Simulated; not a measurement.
**Mo on a Ni site (surface) in a 3x3 cell of the 1x1 (111) surface of fcc Ni, ferromagnetic**

Computed with PBE (plane waves to 420 eV, PAW).

Model: 36-atom slab, 6.0 Å thick at the start (thin: gaps and levels are the slab's own), 5x5x1 mesh, Fermi-Dirac 0.1 eV, dipole correction, 9 atoms held, the rest relaxed; held to the start's symmetry, so lower structures may exist; spin-polarised, no spin-orbit, no U.

```yaml
formation energy against bcc Mo, fcc Ni, ferromagnetic: 0.36 eV
work_function_of_the_top_face: 5.09 eV
change_of_the_work_function: 0.016 eV
change_of_the_step_from_the_bottom_to_the_top_vacuum_level_against_the_clean_slab: 0.019 eV
energy_released_by_relaxation: 0.024 eV
magnetic_moment_of_the_cell: 19.92 μB
largest_move_of_a_host_atom: 0.03 Å
```
